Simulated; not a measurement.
```
CELL_PARAMETERS angstrom
      3.15936     0.00000     0.00000
     -1.57968     2.73608     0.00000
      0.00000     0.00000    27.38000
ATOMIC_POSITIONS crystal
  S  0.66667 0.33333 0.32074
  W  0.33333 0.66667 0.37830
  S  0.66667 0.33333 0.43580
  S  0.66667 0.33333 0.56420
  W  0.33333 0.66667 0.62170
  S  0.66667 0.33333 0.67926
```

Levels used, each named beside its values: PBE+D3(BJ) (plane waves to 420 eV, PAW); PBE (plane waves to 420 eV, PAW); r2SCAN (plane waves to 500 eV, PAW); PBE+D3(BJ) with spin-orbit coupling (plane waves to 420 eV, PAW); HSE06 (plane waves to 420 eV, PAW). Geometries and values that name no level are of the first. Values not marked SOC have no spin–orbit coupling. Its k-point mesh 12×12×1, Fermi–Dirac width 0.01 eV. HSE06 ran on meshes of its own (9×9×1); its edges and gaps are taken over the mesh and over extra points off it, mostly where PBE has its edges. A dipole correction is on.

**Question.** Name the layers and their stacking, and give its binding and gap.

**Answer.** 2 layers of WS2, started at parallel, no shift (WS2 trigonal-prismatic (1H); facing S atop S, which symmetry holds and which is mostly a maximum against sliding).
* **step of the vacuum level across the stack (top less bottom)**: 0.00 eV
* **interaction energy of the frozen layers**: -22.6 meV/Å²
* **interaction energy without the D3 term at this geometry**: +5.2 meV/Å²
* **interaction energy at r2SCAN, without a dispersion term, at this geometry**: +1.8 meV/Å²
* **r2SCAN gap over the mesh and listed points off it**: 1.77 eV
* **spacing between the facing S planes and interaction energy when relaxed at plain PBE (a flat surface, so the spacing is loose)**: 4.7 Å and -0.4 meV/Å²
* **PBE gap over the mesh and listed points off it**: 1.65 eV, indirect (lowest direct gap 1.90 eV)
* **valence and conduction edges under the vacuum level of the lower face**: 5.49 and 3.85 eV
* **HSE06 gap at the same geometry**: 2.23 eV
* **PBE+SOC gap at the same geometry**: 1.48 eV
